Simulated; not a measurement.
Take Si in the diamond structure (space group Fd-3m, No. 227; a = 5.470 Å) as the base.

The other end (x = 1) is Ge in the diamond structure (space group Fd-3m, No. 227): 23.91 Å³/atom, gap zero.

The values are results of PBE/PAW, no spin-orbit coupling, not measurements.

Before the change:

The shortest interatomic distance is 4.476 bohr.

One thing is altered: Ge replaces 50.0 % of the Si, ordered in a cell of 8 atoms (starting symmetry Pmm2) and fully relaxed.

Tabulated Pauling electronegativity and covalent radius: Si 1.90, 1.11 Å; Ge 2.01, 1.20 Å.

Starting cell:

```yaml
crystal:
  lattice:
    - [-2.80989, 0.00000, -2.80989]
    - [0.00000, -5.61978, 0.00000]
    - [-5.61978, 0.00000, 5.61978]
  atoms:
    - { symbol: Ge, position: [0.00000, 0.50000, 0.00000] }
    - { symbol: Si, position: [0.50000, 0.00000, 0.25000] }
    - { symbol: Si, position: [0.00000, 0.50000, 0.50000] }
    - { symbol: Si, position: [0.50000, 0.00000, 0.75000] }
    - { symbol: Si, position: [0.50000, 0.25000, 0.00000] }
    - { symbol: Ge, position: [0.00000, 0.75000, 0.25000] }
    - { symbol: Ge, position: [0.50000, 0.25000, 0.50000] }
    - { symbol: Ge, position: [0.00000, 0.75000, 0.75000] }
```

Question: Estimate the effect on the mixing energy.

Answer: The mixing energy comes out as +0.02 eV/atom (to 0.01 eV only: unlike meshes or grids).

Question: What does the calculation give for the shortest interatomic distance after the change?

Answer: The shortest interatomic distance increases by 0.008 bohr (4.476 bohr → 4.484 bohr).

These are small ordered cells, not random alloys; other orderings at the same x differ. Whether these cells are dynamically stable was not tested. The zero or small gap of Ge can change with the level of theory.
